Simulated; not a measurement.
Co on the Si site in silicon: one set of geometries, relaxed with PBE, evaluated (PAW, plane waves to 420 eV, 500 eV under r2SCAN) with PBE, r2SCAN.

Cell and caveats: 64-site cell; 2×2×2 shifted k-points; start: the Si site; no Hubbard U; energies good to tenths of an eV.

```
quantity                           PBE       r2SCAN
---------------------------  ---------  -----------
host gap (eV)                     0.61          ___
ε(0/−1) above the VBM (eV)   not bound  not settled
ε(−1/−2) above the VBM (eV)  not bound  not settled
```

Problem. Given the lower rungs, what does r2SCAN give?

Solution. 
- host gap (eV), r2SCAN: 0.79

"Not bound" means that the carrier spreads over host band states in this cell; a shallow level, bound over tens of ångströms, can't be resolved here.

The program is a first-principles code.
